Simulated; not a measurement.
**ZnAu, response to strain**

The parent structure is ZnAu in the CsCl type structure (space group Pm-3m, No. 221; a = 3.129 Å; relaxed with 0.1 eV smearing). Axes: x, y, z lie along the cube axes.

Strains are applied to the cell and any free atomic positions relax.

All numbers come from PBEsol, PAW, 420 eV (no spin-orbit coupling).

Candidates:
(a) uniaxial strain ε_zz = −0.50 %
(b) uniaxial strain ε_zz = −2.00 %
(c) uniaxial strain ε_zz = +3.00 %

Notes on the quantities. energy relative to the base: free energy F.

Order them by energy relative to the base, lowest first.

(a) uniaxial strain ε_zz = −0.50 % (+0.2 meV/atom), (b) uniaxial strain ε_zz = −2.00 % (+3.0 meV/atom), (c) uniaxial strain ε_zz = +3.00 % (+5.9 meV/atom)

No phonon test of stability was made.
